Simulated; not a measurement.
Starting geometry of a relaxation of a model of amorphous Ge$_{28}$Se$_{28}$H$_{2}$, as a machine-learned potential (CHGNet) left it. It is a model cell: composition and starting density were chosen by hand, and all elements were melted together.

```xyz
58
Lattice="11.2819 0.0000 0.0000 0.0000 11.2819 0.0000 0.0000 0.0000 11.2819" Properties=species:S:1:pos:R:3 pbc="T T T"
Ge     3.9098     3.6807     4.1717
Ge     0.0748     4.2637     8.1190
Ge     1.9495     2.6124    10.0927
Ge    10.7053     6.7731     5.9265
Ge     6.0234     6.1554     7.3580
Ge     5.9757     8.3061     1.8294
Ge     3.6241     8.7229     4.0567
Ge     1.2362    10.9661     8.4801
Ge     8.5032     8.9534     6.1727
Ge     7.6959     0.2711    11.2621
Ge     6.8075     2.9801     6.9867
Ge     9.7522     4.2391     4.0594
Ge     7.7360     3.4115     0.7168
Ge     3.1734     7.4104     1.4609
Ge     8.5980     8.1022     2.2991
Ge     0.1219     6.4575     2.1648
Ge     7.8403     2.0235     2.7817
Ge     4.0447     8.1326     8.6698
Ge     5.4296     6.0298     2.7422
Ge     0.0405     0.3814    10.6118
Ge     3.5280    10.2266     0.6211
Ge    10.2685     9.1360     7.9143
Ge     0.2460     8.9154     5.0225
Ge     0.1314     1.5068     5.1649
Ge     4.1748     4.4192    10.0498
Ge     5.3883     0.7701     3.6991
Ge     0.3110     7.7683     9.7059
Ge     7.3153    10.5653     7.7295
Se     9.6806    10.5315     4.6084
Se     8.4030     6.8494     4.7203
Se    10.4541     2.2127     2.7896
Se     9.5541     0.2292     8.2260
Se     1.5295     5.9485     0.2431
Se     1.8039     1.9206     7.5852
Se    10.7585     2.9020    10.3805
Se     2.3099     9.7317     5.9665
Se     2.9860     1.3854     4.1447
Se     5.3199     0.6756     1.1924
Se     6.6631     3.6241     4.4299
Se     9.8464    10.2060     0.5814
Se     9.1917     5.9900     1.1132
Se     5.7015     0.6779     6.6869
Se     0.8336     5.3193     4.2253
Se     4.0708     4.2147     1.7420
Se     4.4736     4.1246     7.5457
Se     3.6661    10.4784     9.3620
Se     7.0304     2.4582     9.9123
Se     5.6875     6.5186     9.9084
Se     9.7703     6.2667     8.5336
Se     4.3002     6.5247     4.9663
Se     9.7413     3.1056     6.4102
Se     6.0038     9.5794     4.0732
Se     0.9026     8.7442     2.5792
Se     2.1189     6.8600     8.1572
Se     1.8381     0.8060     0.9025
Se     6.9052     9.6592     9.8922
H      4.6680     8.3706     7.3090
H      6.6861     4.5191     0.5666
```

Method: PBE-D3(BJ), scalar-relativistic without spin-orbit coupling, PAW (unnamed code default set, large-core Se) (plane waves to 420 eV). Sampling: one k-point at (1/4, 1/4, 1/4); Fermi-Dirac width 0.05 eV; no spin polarisation. The cell may change its volume and shape.

Bonds are counted up to Ge-Ge 2.85 Å, Ge-Se 2.92 Å, Ge-H 1.81 Å, Se-Se 2.76 Å, Se-H 1.81 Å, H-H 0.90 Å.

Question: What does the relaxation do?

Answer: The energy falls by 141 meV/atom in 50 steps, and the largest force component goes from 1.25 to 0.027 eV/Å. The calculation finished and met its thresholds. The volume changes by +1.7 %, to 1460.7 Å³ (the energy change holds a step of up to some meV/atom where a fresh plane-wave basis is taken at the new cell). Stress components of up to 0.0 GPa stay. Mean coordination at one set of cut-offs (metal atoms count anions alone where O, N, F or Cl are present): Ge 3.21 to 3.25, Se 2.57 to 2.75, H 1.00 to 1.00.

Question: How do the atoms move (Å, apart from the cell's own change and a common shift)?

Answer: 
```
atom     dx     dy     dz
----  -----  -----  -----
Ge3    0.24  -0.34   2.23
Ge22  -1.35  -0.36   1.17
Se56  -0.31  -0.88  -1.54
H58    1.33   0.49  -0.61
Se38  -1.11   0.00  -0.96
Se40  -0.84   1.08   0.40
Ge26   0.08   0.33  -1.22
Se55  -0.85  -0.74   0.47
Se32  -1.08   0.26   0.37
Se39   0.69   0.82   0.20
Ge10  -0.70  -0.31  -0.75
Se34   0.06  -0.05   0.96
Ge5    0.64  -0.01  -0.70
Se46  -0.76  -0.52  -0.17
Ge9    0.63   0.67   0.18
Se30   0.13   0.83   0.40
Se44   0.80   0.44   0.14
Se41   0.35   0.03   0.84
Ge28  -0.29   0.21  -0.80
Ge19   0.78   0.25   0.30
Se48  -0.75   0.05   0.38
Se47  -0.69   0.19   0.43
Se43   0.70  -0.40   0.17
Ge14   0.37  -0.54  -0.36
Se52   0.13   0.44  -0.54
Ge18  -0.57  -0.39  -0.15
Se37   0.28   0.23  -0.60
Se42  -0.38   0.58   0.05
Ge13   0.51   0.04  -0.45
Ge2   -0.03  -0.67  -0.06
Ge11   0.02  -0.12   0.65
Se54  -0.29  -0.59   0.01
Se51   0.14  -0.64   0.04
H57   -0.37  -0.52  -0.08
Se29   0.60   0.15  -0.13
Ge16   0.45  -0.39   0.20
Ge7    0.26   0.39  -0.41
Ge17   0.53  -0.06  -0.29
Ge6    0.48   0.15  -0.29
Ge20  -0.56   0.15   0.04
Se50   0.43   0.37  -0.09
Ge8   -0.52   0.13  -0.19
Se45   0.29   0.44  -0.21
Ge12   0.06   0.18   0.51
Ge21  -0.46  -0.30   0.01
Se33  -0.03  -0.54   0.01
Ge15   0.40   0.29   0.23
Se31   0.22   0.46   0.17
Ge23   0.45  -0.25  -0.09
Ge27   0.07  -0.47   0.20
Ge4   -0.08  -0.37   0.33
Se36   0.24   0.15  -0.35
Se35  -0.38   0.12   0.14
Se53  -0.03  -0.39  -0.16
Ge24   0.30  -0.24  -0.05
Ge25  -0.13  -0.08  -0.34
Se49  -0.12   0.07   0.30
Ge1    0.04   0.21   0.10
```
